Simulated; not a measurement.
# ZnGeP2, response to strain

The reference is ZnGeP₂ in the chalcopyrite structure (space group I-42d, No. 122; a = 5.424 Å, c = 10.710 Å). Axes: x, y, z lie along a, b, c of the conventional cell.

Strains are applied to the cell and any free atomic positions relax.

Computed with PBEsol, PAW, 420 eV (scalar-relativistic without spin-orbit coupling).

Notes on the quantities. pressure: mean of the normal stresses, compression positive.

| variant | pressure | hole mass | shortest interatomic distance | band gap |
|---|---|---|---|---|
| base | 0.00 GPa | 0.096 mₑ along c, 0.33 mₑ across (at Γ) | 2.334 Å | 1.07 eV |
| uniaxial strain ε_xx = +0.75 % | -0.61 GPa | 0.093 mₑ along z, 0.33 mₑ across (at Γ) | (withheld) | 1.05 eV |
| uniaxial strain ε_xx = +1.50 % | -1.20 GPa | 0.090 mₑ along z, 0.33 mₑ across (at Γ) | 2.342 Å | (withheld) |
| uniaxial strain ε_xx = +2.25 % | -1.77 GPa | 0.088 mₑ along z, 0.35 mₑ across (at Γ) | 2.347 Å | 1.02 eV |
| uniaxial strain ε_xx = +3.00 % | -2.31 GPa | 0.084 mₑ along z, 0.34 mₑ across (at Γ) | 2.351 Å | (withheld) |

Q: Fill in the withheld entries from the trend.

A: 
- uniaxial strain ε_xx = +0.75 %, shortest interatomic distance: 2.338 Å
- uniaxial strain ε_xx = +1.50 %, band gap: 1.04 eV
- uniaxial strain ε_xx = +3.00 %, band gap: 1.01 eV

Masses are band curvatures over ±0.01 Å⁻¹ around the edge. No phonon test of stability was made.
